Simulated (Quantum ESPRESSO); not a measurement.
Troubleshooting Quantum ESPRESSO: a failed run on AlN (P6_3mc, 12 atoms in the cell). The aim is a self-consistent single point with DFT, PBE, plane waves, GBRV 1.5 ultrasoft (PBE) pseudopotentials.

Cell that was meant: a = 3.0730 Å, b = 3.0730 Å, c = 15.0789 Å, α = 90.00°, β = 90.00°, γ = 120.00°.

Part of the input:

```fortran
  celldm(3) = 4.90695776144,
  nat = 12,
  ntyp = 2,
  ecutwfc = 40.0,
  ecutrho = 200,
  occupations = 'smearing',
  smearing = 'methfessel-paxton',
[...]
N     0.666666667    0.333333333    0.707850000
N     0.333333333    0.666666667    0.207850000
N     0.666666667    0.333333333    0.041500000
N     0,333333333    0,666666667    0,541500000
K_POINTS automatic
12 12 3  0 0 0
```

Log, with long lists cut:

```
     This program is part of the open-source Quantum ESPRESSO suite
     for quantum simulation of materials; please cite

[eval_infix.c] A parsing error occurred
helper string:
0,333333333
error code:
Error: invalid token: ,

 %%%%%%%%%%%%%%%%%%%%%%%%%%%%%%%%%%%%%%%%%%%%%%%%%%%%%%%%%%%%%%%%%%%%%%%%%%%%%%
     Error in routine card_atomic_positions (1):
     Error while parsing atomic position card.
 %%%%%%%%%%%%%%%%%%%%%%%%%%%%%%%%%%%%%%%%%%%%%%%%%%%%%%%%%%%%%%%%%%%%%%%%%%%%%%

     stopping ...
```

**Question.** Read the log: what does the program object to, and what is the fix?

**Answer.** The fault is decimal commas. The program does not read a comma as a decimal mark. To fix it, use decimal points. The program stopped before any SCF iteration.

The sound input it was made from differs as follows (other fixes are possible; `40.0` and `40` are the same cutoff, so only the line with the commas matters):
```diff
-  ecutwfc = 40.0,
+  ecutwfc = 40,
-N     0,333333333    0,666666667    0,541500000
+N     0.333333333    0.666666667    0.541500000
```

With that input, the run converged in 12 iterations: free energy E − TS -2207.9630 eV; top of the valence band (on the code's own zero) 7.13 eV; gap on the k-point mesh 3.84 eV; pressure 8.25 GPa; largest force (vector length) 0.174 eV/Å (DFT, PBE, plane waves, GBRV 1.5 ultrasoft (PBE) pseudopotentials).

On the sound input: the starting cell was generated: these elements placed on a structure prototype, without a prior relaxation; it need not be a known phase or ordering of this composition. Its lattice was rescaled by a random factor within 2.5 % of one. With a pressure of about 8 GPa the cell is away from its equilibrium volume at this level.
